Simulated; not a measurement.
Base system: Cu in the fcc (Cu type) structure (space group Fm-3m, No. 225; a = 3.629 Å).

All numbers come from PBE, PAW, 420 eV (scalar-relativistic without spin-orbit coupling), earlier PAW set.

Before the change:

- Lattice parameter a = 3.629 Å

One thing is altered: Be takes the place of Cu on all its sites, then cell and atoms are relaxed.

Tabulated Pauling electronegativity and covalent radius: Cu 1.90, 1.32 Å; Be 1.57, 0.96 Å.

### Question
Estimate the effect on the lattice parameter a.

### Answer
The lattice parameter a decreases by 0.471 Å, from 3.629 Å to 3.158 Å.

Whether these cells are dynamically stable was not tested. As relaxed here, Be is a hypothetical phase, not in the database extracts checked. The final runs are not spin-polarised.
